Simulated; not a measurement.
Structure of amorphous Si17O34 on fcc Al (001) (periodic cell): The frame is taken from a snapshot of dynamics held at 600 K (mean kinetic temperature of the stretch 719 K), run with the CHGNet potential and a short-range wall. O atoms were pushed apart under 1.9 Å during the dynamics, to hinder bonds among them. The film was packed at a set density and make-up, and crystal atoms are held in the hot stages. The stretch lasted under a few ps.

```
CELL_PARAMETERS angstrom
      8.08392     0.00000     0.00000
      0.00000     8.08392     0.00000
      0.00000     0.00000    22.77308
ATOMIC_POSITIONS crystal
  Al 0.03083 0.86542 0.98226
  Al 0.29055 0.02216 0.97913
  Al 0.14582 0.52276 0.00949
  Al 0.35214 0.66222 0.90247
  Al 0.63938 0.92737 0.91172
  Al 0.77343 0.24459 0.96811
  Al 0.42883 0.30907 0.93536
  Al 0.78811 0.66141 0.93990
  Al 0.04996 0.20251 0.09635
  Al 0.25205 0.88810 0.08195
  Al 0.96535 0.73062 0.09321
  Al 0.26334 0.55851 0.11309
  Al 0.45722 0.24120 0.08893
  Al 0.76897 0.06489 0.09088
  Al 0.63299 0.72153 0.07324
  Al 0.77929 0.42120 0.09142
  Al 0.00000 0.00000 0.19066
  Al 0.25000 0.25000 0.19066
  Al 0.00000 0.50001 0.19066
  Al 0.25000 0.75000 0.19066
  Al 0.50001 0.00000 0.19066
  Al 0.75000 0.25000 0.19066
  Al 0.50001 0.50001 0.19066
  Al 0.75000 0.75000 0.19066
  Al 0.95885 0.27711 0.27817
  Al 0.19816 0.05639 0.28688
  Al 0.03822 0.74131 0.27394
  Al 0.24430 0.48102 0.28963
  Al 0.48750 0.26856 0.28275
  Al 0.74394 0.96869 0.27603
  Al 0.47309 0.73808 0.28437
  Al 0.73763 0.49614 0.28283
  Al 0.02567 0.12484 0.40233
  Al 0.33993 0.34756 0.39674
  Al 0.03230 0.52823 0.38078
  Al 0.37480 0.67764 0.39881
  Al 0.42774 0.03050 0.38037
  Al 0.70591 0.23891 0.36311
  Al 0.65202 0.50717 0.44756
  Al 0.75323 0.80313 0.39982
  Si 0.08233 0.72861 0.71047
  Si 0.29547 0.56317 0.62571
  Si 0.64362 0.45489 0.82493
  Si 0.11323 0.00036 0.66383
  Si 0.74989 0.14709 0.65802
  Si 0.13793 0.82476 0.46047
  Si 0.63136 0.03435 0.55511
  Si 0.82356 0.27524 0.47135
  Si 0.27250 0.92620 0.57756
  Si 0.25510 0.17961 0.77064
  Si 0.78526 0.71616 0.80548
  Si 0.44878 0.39807 0.54096
  Si 0.60598 0.07163 0.78821
  Si 0.74284 0.68080 0.57816
  Si 0.09953 0.27092 0.88137
  Si 0.98731 0.54694 0.54247
  Si 0.21556 0.52623 0.79444
  O  0.98967 0.61790 0.96795
  O  0.39597 0.04874 0.79487
  O  0.84367 0.59873 0.41330
  O  0.66521 0.04232 0.71983
  O  0.42000 0.87237 0.92413
  O  0.34734 0.75701 0.60139
  O  0.59324 0.16096 0.92580
  O  0.40980 0.06537 0.55668
  O  0.10485 0.52686 0.60635
  O  0.40656 0.19897 0.01040
  O  0.94728 0.10923 0.64620
  O  0.80099 0.58743 0.86200
  O  0.56038 0.70208 0.43749
  O  0.10560 0.16803 0.81542
  O  0.50947 0.44163 0.88083
  O  0.70316 0.85486 0.53494
  O  0.95392 0.89302 0.42971
  O  0.33008 0.35857 0.77070
  O  0.31844 0.50659 0.96153
  O  0.15859 0.45600 0.86424
  O  0.14895 0.94150 0.51923
  O  0.12092 0.63262 0.48998
  O  0.96326 0.34796 0.51905
  O  0.90302 0.23596 0.89862
  O  0.63780 0.60115 0.78043
  O  0.25053 0.16832 0.92483
  O  0.65825 0.26707 0.80660
  O  0.29095 0.70106 0.82269
  O  0.95969 0.75003 0.76960
  O  0.60377 0.54244 0.53761
  O  0.21615 0.13510 0.70081
  O  0.68533 0.90509 0.82391
  O  0.45836 0.40454 0.45926
  O  0.67969 0.18520 0.51189
```

Calculation: PBE, scalar-relativistic without spin-orbit coupling (plane waves to 420 eV, PAW). Sampling: a 2×2×1 Γ-centred mesh; Fermi-Dirac width 0.1 eV; no spin polarisation.

Q: What static pressure (without the ions' kinetic part) does the frame have on this sampling and cutoff?

A: -6.6 kbar

Q: Give the DFT forces beside those of the CHGNet potential, and the mean absolute difference of the components.

A: 
```csv
atom,Fx,Fy,Fz,Fx CHGNet,Fy CHGNet,Fz CHGNet
Al1,-1.40,-0.50,0.86,-0.89,-0.70,0.23
Al2,1.73,-0.70,0.17,1.19,-0.41,0.31
Al3,0.12,-0.52,0.83,0.06,-0.33,0.53
Al4,0.00,0.08,-0.85,0.17,-0.40,-0.73
Al5,-1.17,1.23,1.03,-0.62,0.90,0.93
Al6,0.65,-0.13,-0.62,0.51,-0.65,-1.15
Al7,-0.40,-0.31,2.33,-0.09,-0.32,1.48
Al8,-0.30,-0.91,1.46,-0.17,-0.13,0.56
Al9,0.78,0.63,-0.24,0.59,0.45,-0.18
Al10,0.22,0.12,0.63,0.18,0.21,0.13
Al11,-0.29,0.13,0.70,-0.28,0.14,0.64
Al12,0.21,-1.71,-1.20,0.09,-1.28,-1.15
Al13,-0.02,-0.17,-0.74,-0.01,-0.24,-0.28
Al14,-0.75,-0.81,-0.34,-0.69,-0.76,-0.09
Al15,-0.54,0.19,-0.01,-0.32,0.22,0.19
Al16,-0.13,0.07,-0.47,0.03,0.19,-0.08
Al17,-0.05,-0.10,-0.20,-0.11,-0.16,-0.18
Al18,0.05,0.05,-0.03,0.08,0.22,-0.09
Al19,-0.05,0.05,-0.44,-0.15,-0.04,-0.31
Al20,0.33,1.27,1.24,0.34,1.23,1.08
Al21,-0.22,0.01,-0.31,-0.21,-0.04,-0.12
Al22,-0.34,-0.02,0.28,-0.34,-0.13,0.04
Al23,0.42,-0.03,-0.07,0.38,0.02,0.06
Al24,0.08,-0.40,-0.24,0.01,-0.40,-0.24
Al25,0.60,-0.64,0.81,0.50,-0.55,0.39
Al26,0.34,-0.42,0.25,0.46,-0.42,0.25
Al27,-0.72,0.18,0.84,-0.61,0.28,0.45
Al28,-0.12,0.13,-0.36,-0.06,0.00,-0.24
Al29,-0.39,-0.55,-0.52,-0.15,-0.57,-0.27
Al30,0.05,0.31,0.93,0.01,0.37,0.47
Al31,0.25,0.37,-0.06,0.06,0.29,-0.10
Al32,-0.44,0.93,-0.12,-0.31,0.85,-0.27
Al33,-0.18,-0.29,-0.54,-0.41,-0.14,-0.07
Al34,-1.02,-0.86,-0.66,-0.42,-0.51,-0.45
Al35,0.20,-0.38,-0.47,-0.03,-0.25,-0.06
Al36,-1.40,1.23,-0.93,-0.53,0.66,-0.75
Al37,-0.28,-0.20,-0.61,-0.06,-0.11,-0.51
Al38,0.57,-0.46,0.00,0.33,-0.32,0.02
Al39,1.17,0.22,0.49,0.87,-0.12,0.39
Al40,0.18,0.37,-0.19,-0.04,-0.13,0.04
Si41,0.66,-1.24,0.13,0.34,-0.05,0.12
Si42,0.73,0.36,0.95,0.59,-0.08,-0.31
Si43,-1.35,-2.63,4.36,-1.11,-2.01,3.61
Si44,0.04,-0.42,-1.43,-0.02,-0.53,-0.12
Si45,-1.48,-0.11,-0.39,-1.08,-0.71,-1.11
Si46,-0.40,-0.77,-0.65,0.16,-0.15,-0.08
Si47,-1.62,0.25,2.71,-0.82,0.82,2.55
Si48,1.16,-0.33,-0.42,0.95,-0.36,-0.36
Si49,-1.66,2.59,0.26,-1.08,1.46,0.19
Si50,0.60,-2.56,-1.78,0.40,-2.18,-1.55
Si51,1.75,3.14,-1.20,1.99,2.30,-0.83
Si52,0.63,0.66,-0.83,0.30,0.58,-0.33
Si53,-1.77,0.69,-2.44,-1.50,0.82,-1.57
Si54,-0.65,-0.07,0.08,-0.13,-0.20,-0.45
Si55,-1.59,-3.68,-0.61,-1.38,-2.60,-0.05
Si56,1.46,-0.83,0.01,1.24,-0.81,0.27
Si57,0.09,1.12,-0.67,-0.26,0.91,-0.26
O58,0.05,1.19,-0.76,0.03,0.95,-0.79
O59,2.94,0.36,-0.02,2.18,0.22,0.03
O60,-0.37,0.17,-0.08,-0.70,0.06,-0.02
O61,0.60,0.37,0.09,0.40,0.31,0.20
O62,0.16,-0.83,0.35,-0.04,-0.27,0.10
O63,0.54,-1.51,-0.33,0.34,-0.88,-0.21
O64,1.87,-1.93,-0.51,1.35,-1.03,-0.26
O65,2.91,-0.96,0.12,2.12,-0.92,-0.01
O66,-1.63,-0.05,-2.24,-0.85,0.00,-1.17
O67,0.26,0.43,1.41,-0.03,0.01,0.68
O68,-0.49,-0.81,0.39,-0.51,-0.20,-0.01
O69,0.36,-0.96,-0.27,0.40,-0.75,0.46
O70,1.06,1.28,-0.81,0.98,1.27,-0.29
O71,-1.18,0.31,1.50,-1.08,0.04,1.48
O72,0.51,2.50,-1.81,0.17,1.65,-1.01
O73,0.11,-0.24,-0.15,-0.05,-0.17,0.06
O74,0.80,0.87,-0.18,0.12,0.18,0.00
O75,0.78,3.62,0.42,0.95,3.09,0.37
O76,0.32,0.45,-0.68,0.28,0.48,-0.44
O77,-0.29,0.00,-0.22,-0.25,0.37,-0.14
O78,0.13,-0.39,0.55,0.04,-0.32,0.22
O79,-1.00,-0.41,0.84,-1.45,0.14,0.58
O80,0.25,1.18,0.62,-0.11,0.94,0.36
O81,1.60,0.86,1.39,1.43,0.62,1.16
O82,-1.01,1.08,-3.49,-1.32,1.11,-3.00
O83,-2.46,3.28,-3.74,-1.86,1.91,-2.61
O84,0.85,-1.82,-0.99,0.64,-1.95,-0.88
O85,1.08,-1.32,1.55,0.85,-1.36,0.96
O86,-3.46,0.34,1.66,-2.02,0.41,1.14
O87,0.67,-0.34,0.12,0.34,0.15,0.06
O88,0.86,0.78,2.07,0.46,0.13,0.94
O89,0.52,-0.19,0.86,0.19,0.09,0.53
O90,-1.44,-0.46,1.53,-0.68,-0.28,1.15
O91,-0.22,-0.51,0.09,-0.25,-0.19,-0.29
```
(forces in eV/Å)
Mean absolute difference 0.301 eV/Å against an r.m.s. DFT component of 1.11 eV/Å.
